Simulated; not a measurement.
Take Nb in the bcc (W type) structure (space group Im-3m, No. 229; a = 3.2713 Å) as the base.

The other end (x = 1) is Zr in the bcc (W type) structure (space group Im-3m, No. 229; a model cell): 21.81 Å³/atom, gap zero; this end may not be an ambient phase.

All numbers come from an electronic-structure code, PBEsol, PAW, cutoff 420 eV, without spin-orbit coupling.

One thing is altered: a fraction x = 0.5 of the Nb sites is given to Zr, ordered in a cell of 4 atoms (starting symmetry P2_1/m) and fully relaxed.

Tabulated Pauling electronegativity and covalent radius: Nb 1.60, 1.64 Å; Zr 1.33, 1.75 Å.

Starting cell:

```xyz
4
Lattice="-1.7002 1.7002 1.7002 3.4003 3.4003 0.0000 -1.7002 1.7002 -5.1005" Properties=species:S:1:pos:R:3 pbc="T T T"
Zr     0.0000     0.0000     0.0000
Nb    -1.7002     1.7002    -1.7002
Nb     0.0000     3.4003    -3.4003
Zr     0.0000     3.4003     0.0000
```

Question: Estimate the effect on the mixing energy and deviation of the volume from the linear.

Answer: The mixing energy amounts to +0.04 eV/atom (to 0.01 eV only: unlike meshes or grids); the deviation of the volume from the linear (Vegard-type) interpolation amounts to -0.1 %.

Each cell is one ordered arrangement of few atoms, which overstates ordering effects compared with a random alloy. Stability against distortions was not tested. All final runs are without spin polarisation. This is not the structure that Zr has at room temperature and ambient pressure.
